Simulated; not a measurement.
# cubic SrRuO3 (0 0 1) on cubic SrTiO3 (0 0 1) (film strained to the substrate, started from cuts of the bulks and a machine-learned relaxation; slabs Sr3Ti4O11 and Ru3O8Sr2, which can lie off the formulas; started ferromagnetic)

A periodic stack without vacuum, cubic SrRuO3 (0 0 1) on cubic SrTiO3 (0 0 1) (film strained to the substrate, started from cuts of the bulks and a machine-learned relaxation; slabs Sr3Ti4O11 and Ru3O8Sr2, which can lie off the formulas; started ferromagnetic): substrate slab Sr3Ti4O11, film Ru3O8Sr2, surface cells [[0, 1], [-1, 0]] and [[0, 1], [-1, 0]], film strained by -0.8 and -0.8 %, outermost planes OTi/OTi and ORu/ORu as cut, which need not be the usual terminations and can put a slab off its formula.

The start was prepared with a machine-learned potential, and the result is one local minimum, with the in-plane cell held and forces under 0.04 eV/Å; the film can end far from its bulk form.

Level of theory: PBE (plane waves to 420 eV, PAW). Scalar-relativistic, without spin–orbit coupling; PBE gaps are too small against experiment. Its k-point mesh 8×8×1, Fermi–Dirac width 0.05 eV.

The interface area is 15.5 Å², the period is 24.14 Å and the heights between the nearest atoms of the two slabs at the two interfaces is 1.92 and 1.92 Å. The Ru–Ti contacts across the interfaces within 1.22 times the sum of covalent radii comes out as 4, mean 2.97 Å, the O–Ti contacts across the interfaces within 1.22 times the sum of covalent radii is 2, mean 2.06 Å and the O–Ru contacts across the interfaces within 1.22 times the sum of covalent radii is 2, mean 2.08 Å.

```yaml
crystal:
  lattice:
    - [3.93679, -0.00001, -0.04417]
    - [-0.00076, 3.93531, -0.11953]
    - [-1.60519, -1.10224, 24.20083]
  atoms:
    - { symbol: Sr, position: [0.04415, 0.91740, 0.12423] }
    - { symbol: Ti, position: [0.50998, 0.39756, 0.04471] }
    - { symbol: O, position: [0.00765, 0.33853, 0.03880] }
    - { symbol: O, position: [0.51230, 0.84836, 0.05075] }
    - { symbol: O, position: [0.55291, 0.38720, 0.12473] }
    - { symbol: Sr, position: [0.11538, 0.98779, 0.28848] }
    - { symbol: Ti, position: [0.57541, 0.45452, 0.20717] }
    - { symbol: O, position: [0.09409, 0.42948, 0.20575] }
    - { symbol: O, position: [0.59512, 0.92988, 0.20729] }
    - { symbol: O, position: [0.63356, 0.46929, 0.28812] }
    - { symbol: Sr, position: [0.18611, 0.05905, 0.45272] }
    - { symbol: Ti, position: [0.64903, 0.52783, 0.37014] }
    - { symbol: O, position: [0.17327, 0.50842, 0.36900] }
    - { symbol: O, position: [0.67395, 0.00901, 0.37046] }
    - { symbol: O, position: [0.71543, 0.54976, 0.45146] }
    - { symbol: Ti, position: [0.70572, 0.59286, 0.53241] }
    - { symbol: O, position: [0.25476, 0.59009, 0.52561] }
    - { symbol: O, position: [0.76375, 0.09451, 0.53712] }
    - { symbol: Ru, position: [0.80993, 0.13410, 0.62337], spin: 2.0 }
    - { symbol: O, position: [0.80201, 0.63100, 0.61667] }
    - { symbol: O, position: [0.31259, 0.13780, 0.63101] }
    - { symbol: Sr, position: [0.34878, 0.67236, 0.70408] }
    - { symbol: Ru, position: [0.88900, 0.21322, 0.78824], spin: 2.0 }
    - { symbol: O, position: [0.88692, 0.71153, 0.78425] }
    - { symbol: O, position: [0.39066, 0.21514, 0.79199] }
    - { symbol: O, position: [0.84977, 0.17629, 0.70693] }
    - { symbol: Sr, position: [0.42941, 0.75333, 0.87269] }
    - { symbol: Ru, position: [0.96782, 0.29180, 0.95294], spin: 2.0 }
    - { symbol: O, position: [0.96387, 0.78901, 0.94481] }
    - { symbol: O, position: [0.47088, 0.30012, 0.95945] }
    - { symbol: O, position: [0.92742, 0.25234, 0.86945] }
```
